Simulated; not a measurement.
```
Ir
1.0
    2.74119     0.00000     0.00000
   -1.37059     2.37394     0.00000
    0.00000     0.00000    20.12763
Ir
9
Direct
  0.00000   0.00000   0.00071
  0.66667   0.33333   0.11111
  0.33333   0.66667   0.22151
  0.66667   0.33333   0.33405
  0.33333   0.66667   0.44444
  0.00000   0.00000   0.55484
  0.33333   0.66667   0.66738
  0.00000   0.00000   0.77778
  0.66667   0.33333   0.88818
```

Method: PBE (plane waves to 420 eV, PAW). Spin–orbit coupling is left out. Its k-point mesh 27×27×5, Fermi–Dirac width 0.1 eV.

Which polytype is this, and how does it compare with the cubic form?

Ir 9R (hch), stacking ACBCBABAC, hexagonality 67 %, space group R-3m (a stacking that need not occur in nature); +49 meV/atom against 3C, layer spacing over a = 0.8159 (ideal 0.8165).
